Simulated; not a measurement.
Consider Au in the fcc (Cu type) structure (space group Fm-3m, No. 225; a = 4.158 Å; relaxed with 0.1 eV smearing). Axes: x, y, z lie along the cube axes.

Computed with PBE, no spin-orbit coupling.

For the base:

Pressure: 0.0 GPa

It is then changed as follows: uniaxial strain ε_zz = +1.50 %, all other strain components held at zero; the atoms relax in the strained cell.

Q: What does the calculation give for the energy relative to the base and pressure after the change?

A: The energy rises by 1.8 meV/atom; the pressure (mean of the normal stresses, compression positive) goes from zero to -2.0 GPa.

Stability against distortions was not tested.
